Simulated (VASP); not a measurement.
HfN: energy against strain

HfN (rock salt, Fm-3m, 11.653 Å³/atom and stress up to 0.09 GPa in the relaxed cell, cube axes along x, y and z) under an equal strain ε along x and y, with z held. PBE in VASP (plane waves, PAW), 600 eV, 18×18×18 Γ-centred mesh, Methfessel-Paxton smearing 0.10 eV; ions are relaxed, or left where forces stay under 0.02 eV/Å, within the symmetry of each cell.

Here s stands for strain and y for E less E0.

```
strain (%)  E less E0 (meV/atom)
----------  --------------------
-1.50                      12.38
-1.00                       5.48
-0.50                       1.40
0.00                        0.00
0.50                        1.16
1.00                        4.69
1.50                       10.46
3.00                           ?
```

Taking a parabola for y over the 7 complete rows: Least squares gives y = 0.009 - 0.5414·s + 5.0724·s². Residuals (row less fit): 0.146, -0.143, -0.148, -0.009, 0.154, 0.150, -0.150; standard error 0.182 (degrees of freedom: 4). Twice the quadratic coefficient over the volume, 2 × 5.0724 meV × 10⁴ × 0.1602 / 11.653 Å³, is the elastic constants 2(C11 + C12) = about 1400 GPa.

Problem. What does the fit predict for y at s = 3.00, and how far is the calculated value from it?

Solution. y = 0.009 - 0.5414 × 3.0 + 5.0724 × 3.0² = 44.036 meV/atom. The calculation gives 39.92 meV/atom, 4.116 meV/atom below the prediction (10.3 % of the range of y in the table). The row lies outside the fitted rows, so this is an extrapolation. From the scatter of the fitted rows alone, a prediction at this place has a standard error of 0.695 meV/atom, so the miss is 5.9 times that.

A polynomial of degree 3 through the 12 other runs of the series gives 39.76 there, so most of the miss is curvature that the fit leaves out. In a metal these values are sensitive to mesh and smearing; energies are taken to zero smearing, stresses follow the free energy. For HfN: the electron count is odd and the run is not spin-polarised, which forces a metal. Rows are the converged runs of the series near zero and its far end; series whose fitted rows scatter by over a few per cent of the range, as at a crossing or softening among them, aren't shown in this form, nor equations of state whose B0' disagrees with the runs' pressures. Most that stay on the fit to the last digits aren't either.
